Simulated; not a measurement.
A 33-atom cell of O interstitial in beta tin, charge 0, off equilibrium (a step of a relaxation). Method: PBE, PAW (plane waves to 420 eV). 5×5×3 Γ-centred k-points, no spin polarisation. The relaxation began from host sites. No random moves were made, so the site's symmetry is held. Other starts of this defect can end lower.

```
33
Lattice="5.943 5.943 0.000 -5.943 5.943 0.000 0.000 0.000 12.868" Properties=species:S:1:pos:R:3 pbc="T T T"
Sn     0.000     0.000     0.000
Sn    -2.972     2.972     1.609
Sn     0.000     2.972     0.804
Sn    -2.972     5.943     2.413
Sn     2.972     2.972     1.609
Sn     0.000     5.943     0.000
Sn     2.972     5.943     2.413
Sn     0.000     8.915     0.804
Sn     0.000     0.000     3.217
Sn    -2.972     2.972     4.825
Sn     0.000     2.972     4.021
Sn    -2.972     5.943     5.630
Sn     2.972     2.972     4.825
Sn     0.000     5.943     3.217
Sn     2.972     5.943     5.630
Sn     0.000     8.915     4.021
Sn     0.000     0.000     6.434
Sn    -2.972     2.972     8.043
Sn     0.000     2.972     7.238
Sn    -2.972     5.943     8.847
Sn     2.972     2.972     8.043
Sn     0.000     5.943     6.434
Sn     2.972     5.943     8.847
Sn     0.000     8.915     7.238
Sn     0.000     0.000     9.651
Sn    -2.972     2.972    11.260
Sn     0.000     2.972    10.455
Sn    -2.972     5.943    12.064
Sn     2.972     2.972    11.260
Sn     0.000     5.943     9.651
Sn     2.972     5.943    12.064
Sn     0.000     8.915    10.455
O     -4.133     4.133     0.000
```

Task: Which atoms (counted from 1) feel the largest forces, and how much energy is released by the end of this relaxation?

Result: 
```tsv
atom	Fx	Fy	Fz	size (eV/Å)
Sn8	-0.53	-0.30	0.10	0.61
Sn28	0.30	0.53	-0.10	0.61
Sn26	-0.05	-0.37	-0.43	0.56
Sn2	0.37	0.05	0.43	0.56
O33	0.39	-0.39	0.00	0.55
Sn1	-0.38	0.38	0.00	0.54
```
Relaxation lowers the energy by 0.84 eV.
